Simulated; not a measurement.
# A computed series for SiO2: pressure series

The parent structure is SiO2 (space group P3_221, No. 154; a = 4.866 Å, c = 5.365 Å).

Cell and atoms are relaxed at each pressure.

All numbers come from LDA/PAW, no SOC.

```csv
P (GPa),V (Å³/atom)
-2.00,13.152
-1.00,12.619
0.89,11.932
2.09,11.607
4.50,11.094
30.00,8.624
```

A third-order Birch–Murnaghan fit to these points gives V₀ = 12.25 Å³/atom, B₀ = 35 GPa and B₀′ = 5.1. At pressure 30 GPa the volume is 70.4 % of V₀.

Between the base and pressure 2.1 GPa the gap moves from 5.83 eV to 6.00 eV, a mean slope of 84 meV/GPa.

Load acts through the strain it causes; cell and atoms are relaxed under it. No phonon test of stability was made. Competing high-pressure phases were not computed.
